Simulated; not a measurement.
ZnS under load (space group Imm2), the program with PBEsol with spin-orbit coupling, rigid bands. Condition of this run: uniaxial stress along [110] of -1 GPa (compression positive) (the target of the relaxation). Band gap 2.02 eV, N_c = 1.87e18 cm⁻³ and N_v = 2.97e19 cm⁻³ at 300 K, conductivity masses along x (a = (0.01, 2.69, 2.66) Å; b = (2.69, 0.01, 2.66) Å; c = (2.71, 2.71, 0.00) Å) of 0.178 mₑ (electrons) and 0.815 mₑ (holes). Take k_BT = 0.02585 eV.

Question: Find the intrinsic carrier density and the intrinsic Fermi level.

Answer: n_i = √(N_c N_v) exp(−E_g/2k_BT) = 7.45e18 × exp(−39.07) = 8.0e1 cm⁻³. The level lies (k_BT/2) ln(N_v/N_c) = 36 meV from mid-gap (positive towards the conduction band). Each 0.1 eV added to the gap lowers n_i by a factor of 6.9.

Question: What thermal injection velocity √(2k_BT/πm) limits a ballistic channel along the direction named?

Answer: 1.28e7 cm/s for electrons and 5.96e6 cm/s for holes, a ratio of √(m_h/m_e) = 2.14, for dilute carriers.

Rigid bands with the computed gap, which PBEsol puts far below the measured one of ZnS, so the real intrinsic density is lower by many orders of magnitude; masses take one relaxation time for all states.
